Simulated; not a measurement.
Start from BeS in the zinc blende structure (space group F-43m, No. 216; a = 4.876 Å). Axes: x, y, z lie along the cube axes.

All numbers come from plane-wave PAW DFT at the PBE level (unnamed code 420 eV), no spin-orbit coupling.

Base values:

The valence-band top at Γ comes out as 0.00, 0.00, 0.00 eV.

One thing is altered: a free-standing slab of 7 layers (14 atoms, 2 a layer) is cut normal to [110], with 15 Å of vacuum and the in-plane cell held at bulk.

Question: What happens to the change of the spacing d23 from its bulk value of 1.724 Å?

Answer: The change of the spacing d23 from its bulk value of 1.724 Å comes out as +2.0 %.

Question: What does the calculation give for the valence-band top at Γ after the change?

Answer: The valence-band top at Γ (three highest levels, from the VBM) becomes 0.00, -0.11, -0.19 eV (base: 0.00, 0.00, 0.00 eV).

Question: Predict the new excess energy per area of both faces.

Answer: The excess energy per area of both faces (slab less bulk energy over the cell's area: twice a surface energy) comes out as 1.24 J/m².

Slab and bulk use different k-meshes, which limits the precision of the excess energy. The levels and masses belong to the bands next to the band gap. No phonon test of stability was made.
